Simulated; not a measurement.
We consider cubic perovskite CsPbF3, described by PBE (plane waves, PAW).

Numerical settings: plane-wave cutoff 500 eV, scalar-relativistic PAW data made under PBE.

Computed at the level's own relaxed cell.

Problem. Predict the volume per atom and equilibrium lattice constant a.

Solution. 
volume per atom: 23.62 Å³/atom
equilibrium lattice constant a: 4.906 Å

Note: the volume lies 8 % above that of the published cell.

Spin–orbit coupling is not included; it can shift volumes and moduli of such heavy elements.

The computed numbers hold no vibrational or temperature effects.
